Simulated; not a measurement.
# Point defect Ti vacancy in TiAl (P4/mmm)

Level of theory: PBE, PAW (plane waves to 420 eV). Set-up: 36-site cell; 4×4×5 shifted k-points; start: the Ti site; no Hubbard U; energies good to tenths of an eV; the relaxation kept the symmetry of the starting site.

Neighbours after relaxation, in Å: of the emptied site: Ti 2.79, Ti 2.79, Ti 2.79, Ti 2.79, Al 2.85, Al 2.85, Al 2.85, Al 2.85 (the shell may go on).

Formation energies E_f are those of the neutral cell. Chemical conditions: Al-rich (Δμ(Ti) = -0.33 eV, bounded by TiAl2 (I4_1/amd); only phases computed here count, gases as isolated molecules at 0 K); Ti-rich (Δμ(Ti) = -0.16 eV, bounded by Ti3Al (P6_3/mmc); only phases computed here count, gases as isolated molecules at 0 K). Reference phases: Ti: hcp Ti.

```csv
charge,moment (μB),largest move off a lattice site (Å),"E_f, Al-rich (eV)","E_f, Ti-rich (eV)"
0,not spin-polarised,0.04,1.58,1.75
```

All states together cost very roughly 6 core-minutes.
